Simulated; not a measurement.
**Mg2Ge: energy against volume**

Mg2Ge (antifluorite, Fm-3m, 21.483 Å³/atom and stress up to 0.01 GPa in the relaxed cell, cube axes along x, y and z) under an equal strain ε along all three axes. PBEsol in a plane-wave DFT program (PAW, default set), 420 eV, 13×13×13 Γ-centred mesh, Fermi-Dirac smearing 0.05 eV; ions are relaxed, or left where forces stay under 0.02 eV/Å, within the symmetry of each cell.

Here V stands for volume and E for E less E0.

| volume (Å³/atom) | E less E0 (meV/atom) | pressure (GPa) |
|---|---|---|
| 19.6071 | ? | ? |
| 20.2198 | 13.52 | 3.60 |
| 20.5308 | 7.49 | 2.61 |
| 20.8451 | 3.28 | 1.68 |
| 21.1625 | 0.81 | 0.81 |
| 21.4831 | 0.00 | 0.00 |
| 21.8070 | 0.77 | -0.76 |
| 22.1341 | 3.06 | -1.47 |
| 22.4645 | 6.78 | -2.14 |
| 22.7981 | 11.88 | -2.76 |

Using the third-order Birch-Murnaghan form, a cubic in V^(-2/3), estimate the missing E at V = 19.6071 from the other rows, showing the fit.

With u = V^(-2/3) - 0.129, the rows have u = 0.005736, 0.004371, 0.003027, 0.001704, 0.000400, -0.000884, -0.002150, -0.003396, -0.004625. Least squares gives E = 0.074 - 373.1·u + 472399·u² + 234785·u³. Residuals (row less fit): -0.001, 0.002, 0.000, -0.001, 0.000, -0.003, 0.003, 0.000, -0.001; standard error 0.002 (degrees of freedom: 5). Its minimum lies at u = 0.000395, so V0 = (0.129395)^(-3/2) = 21.48. There d²E/du² = 945400 and d³E/du³ = 1409000, so B0 = (4/9) × 21.48^(-7/3) × 945400 × 0.160218 = 52.5 GPa (the last factor turns the table's units into GPa), and B0' = 4 + (2/3) × 0.129395 × (1409000)/945400 = 4.1. B0' rests on the cubic coefficient alone and has a standard error of 0.1 from these residuals. At the withheld row, u = 0.008528, so E = 0.074 - 373.1 × 0.008528 + 472399 × 0.008528² + 234785 × 0.008528³ = 31.394 meV/atom. The calculation gives 31.39 meV/atom, which the fit meets to the printed digits. The row lies outside the fitted rows, so this is an extrapolation. The scatter of the fitted rows lies at the last printed digit.

This level leaves no gap over 0.05 eV at strain -3.00, -2.00, -1.50 %. Other structures, which can take over under pressure, weren't tried. The same form fitted to the pressure column gives B0' = 4.1; series where the two differ by over 0.4 aren't shown. Rows are the converged runs of the series near zero and its far end, less any whose ions stayed unrelaxed beside relaxed ones; series whose fitted rows scatter by over a few per cent of the range, as at a crossing or softening among them, aren't shown in this form.
